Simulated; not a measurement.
# Convergence test for a sheet of W2C (3 atoms in the cell)

```xyz
3
Lattice="3.1257 0.0000 0.0000 -1.5628 2.7069 0.0000 0.0000 0.0000 16.5414" Properties=species:S:1:pos:R:3 pbc="T T T"
C      0.0039     0.0099     8.2068
W     -0.0085     1.7633     9.5349
W      1.5674     0.9338     7.0704
```

Method of the run: PBE (plane waves, PAW).

The starting cell was generated: these elements placed on a structure prototype, without a prior relaxation; it need not be a known phase or ordering of this composition. Its atoms were displaced at random. Spin polarisation is off. In the base run, forces exceed 1 eV/Å. Without a gap the base run's 6 6 1 mesh is coarse (it stands for a supercell whose shortest in-plane vector is 19 Å).

Held fixed: hamiltonian.xc = pbe; hamiltonian.pseudopotentials = {kind: paw} (the program's default PAW files); scf.occupations.method = cold; scf.occupations.width = 0.272 eV.

ΔF is the free energy per atom less that of the last row (30 30 1).

```tsv
kpoints.mp_grid.grid	ΔF (meV/atom)	largest force (eV/Å)	k-points	iterations
1 1 1	97.7	8.362	1	16
2 2 1	609.5	2.856	4	10
3 3 1	102.7	1.951	5	8
4 4 1	19.1	2.441	10	7
5 5 1	-16.2	3.093	13	7
6 6 1	-8.1	2.552	20	7
7 7 1	2.7	2.529	25	7
8 8 1	-0.43	2.804	34	7
10 10 1	-0.54	2.708	52	7
12 12 1	-0.18	2.749	74	7
13 13 1	-0.11	2.747	85	7
16 16 1	0.00	2.741	130	7
19 19 1	0.00	2.738	181	7
24 24 1	0.00	2.738	290	7
30 30 1	0.00	2.738	452	7
```

Energy within 2 meV/atom of the last row: from kpoints.mp_grid.grid = 8 8 1 on; the one before it is off by 2.7 meV/atom.

Keys are those of the program.
